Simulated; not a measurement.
# Carrier properties of InP (R3m)

Here is the system:

```xyz
2
Lattice="0.0224 2.9553 2.9553 2.9553 0.0224 2.9553 2.9553 2.9553 0.0224" Properties=species:S:1:pos:R:3 pbc="T T T"
In     0.0038     0.0038     0.0038
P      1.4795     1.4795     1.4795
```

These are PBE with spin-orbit coupling, rigid bands (plane waves, PAW) values and carry that method's errors. Condition of this run: uniaxial stress along [111] of -1 GPa (compression positive) (the target of the relaxation). How the cell was made: cell and atoms relaxed with PBEsol, then loaded as said.

The band gap is 0.59 eV, the electron conductivity mass (300 K, dilute) is 0.062 mₑ and the hole conductivity mass (300 K, dilute) is 0.52 mₑ. The effective density of states N_c (300 K) comes out as 3.5e17 cm⁻³ and the effective density of states N_v (300 K) is 1.4e19 cm⁻³. The density-of-states mass, electrons comes out as 0.058 mₑ, the density-of-states mass, holes is 0.68 mₑ and the Seebeck coefficient, n-type 1e19 cm⁻³, 300 K comes out as -46 μV/K. The Seebeck coefficient, p-type 1e19 cm⁻³, 300 K is 305 μV/K. The best p-type power factor at 300 K for τ = 10 fs (best axis; densities from 1e16 to 1e21 cm⁻³ tried, whether or not they can be reached) is 12.9 μW/(cm·K²) at 3e20 cm⁻³.

Rigid bands; masses and Seebeck coefficients take one relaxation time τ for all states and one kind of carrier; polarons and phonon drag are left out. Geometry: cell and atoms relaxed with PBEsol.
